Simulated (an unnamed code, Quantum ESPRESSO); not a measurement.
VN (Fm-3m, 2 atoms in the cell) computed with different codes at matched settings

Relaxation of cell and atoms.

```
VN
1.0
    0.00000     2.07000     2.07000
    2.07000     0.00000     2.07000
    2.07000     2.07000     0.00000
V N
1 1
Cartesian
  0.00000   0.00000   0.00000
  2.07000   2.07000   2.07000
```

Shared settings, as the unnamed code writes them: kpoints.mp_grid.grid = 18 18 18; scf.occupations.method = gaussian; scf.occupations.width = 0.0073 Ry. Potentials and cutoffs stand in the table.

```
code                                                       model  final volume (Å³/atom)   cutoff
----------------  ----------------------------------------------  ----------------------  -------
unnamed                                   PBE, default PAW files                    8.72  default
Quantum ESPRESSO  PBE, GBRV 1.5 ultrasoft (PBE) pseudopotentials                    8.71    50 Ry
```

On the unnamed code's run: spin polarisation is off, so a magnetic state, if there is one, cannot be reached.

The spread over the programs that give each value: final volume within 0.01 Å³/atom.

The programs treat the finite-basis stress differently while the cell relaxes: the unnamed code adds an estimate of it.

The starting cell has typed, rounded lattice constants, without a prior relaxation at this level.

Keys are those of the unnamed code.
